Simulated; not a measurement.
The parent structure is HgS in the zinc blende structure (space group F-43m, No. 216; a = 5.876 Å). Axes: x, y, z lie along the cube axes.

Structures relaxed with PBEsol (PAW, scalar-relativistic without spin-orbit coupling).

Base:

Simulated powder pattern, Cu Kα1, λ = 1.54056 Å (kinematic, ideal powder, no thermal factors, no anomalous dispersion; the 14 strongest lines at most, above 2 %, up to 2θ = 90°):

| 2θ (°) | I/Imax (%) | hkl |
|---|---|---|
| 26.25 | 100 | (111) |
| 30.40 | 35 | (200) |
| 43.53 | 52 | (220) |
| 51.54 | 49 | (311) |
| 54.02 | 10.0 | (222) |
| 63.25 | 8.6 | (400) |
| 69.70 | 20 | (331) |
| 71.78 | 13 | (420) |
| 79.92 | 18 | (422) |
| 85.87 | 16 | (333) |

After one change:

Simulated powder pattern, Cu Kα1, λ = 1.54056 Å (kinematic, ideal powder, no thermal factors, no anomalous dispersion; the 14 strongest lines at most, above 2 %, up to 2θ = 90°):

```
2θ (°)  I/Imax (%)
------  ----------
26.14          100
26.36           99
30.40           69
43.25           18
43.53           69
43.81           17
51.36           33
51.48           17
51.61           16
51.73           32
63.25           17
69.54           13
69.86           14
71.79           18
```

### Question
What was done to the base?
A) tensor shear ε_xz = −0.62 %
B) isotropic strain +1.43 %
C) uniaxial strain ε_xx = +4.04 %
D) uniaxial strain ε_xx = +2.85 %

### Answer
A, tensor shear ε_xz = −0.62 %. Its volume per atom is 25.36 Å³ against 25.36 Å³, and its space group is Imm2 (No. 44).

No phonon test of stability was made. All final runs are without spin polarisation.
